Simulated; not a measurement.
## Effective masses and thermopower of CsBr (Fm-3m)

Here is the system:

```
CsBr
1.0
    0.00000     3.59764     3.59764
    3.59764     0.00000     3.59764
    3.59764     3.59764     0.00000
Cs Br
1 1
Direct
  0.00000   0.00000   0.00000
  0.50000   0.50000   0.50000
```

Level of theory: r2SCAN, rigid bands (plane waves, PAW, scalar-relativistic). Condition of this run: functional r2SCAN on the same cell. Cell: cell and atoms relaxed with PBEsol.

| Property | Result |
|---|---|
| band gap | 5.04 eV |
| electron conductivity mass (300 K, dilute) | 0.39 mₑ |
| effective density of states N_c (300 K) | 5.9e18 cm⁻³ |
| density-of-states mass, electrons | 0.38 mₑ |
| Seebeck coefficient, n-type 1e19 cm⁻³, 300 K | -182 μV/K |

Rigid bands; masses and Seebeck coefficients take one relaxation time τ for all states and one kind of carrier; polarons and phonon drag are left out. Spin-orbit coupling is left out. Geometry: cell and atoms relaxed with PBEsol.

CsBr (Fm-3m) is not the form stable at room temperature and pressure; it is a metastable, high-pressure, high- or low-temperature or hypothetical form.
